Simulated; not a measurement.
Consider Li2O in the anti-fluorite structure (space group Fm-3m, No. 225).

```
CELL_PARAMETERS angstrom
      0.00000     2.31307     2.31307
      2.31307     0.00000     2.31307
      2.31307     2.31307     0.00000
ATOMIC_POSITIONS crystal
  O  0.00000 0.00000 0.00000
  Li 0.25000 0.25000 0.25000
  Li 0.75000 0.75000 0.75000
```

Cartesian axes are those of the cell as printed.

All numbers come from PBE, spin-orbit coupling left out.

Now apply this change: tensor shear ε_yz = −2.16 % (engineering shear γ = -0.0432), atoms relaxed at fixed cell.

### Question
Predict the stress tensor and what it implies for the stiffness.

### Answer
Stress of the strained cell less that of the base (GPa, compression positive):
```
   0.10    0.00    0.00
   0.00    0.20    2.39
   0.00    2.39    0.20
```

Then −Δσ/γ with γ = 2ε = -0.0432 gives secant stiffness values (nonlinear terms included at this strain): C44 ≈ 55 GPa.

No phonon test of stability was made.
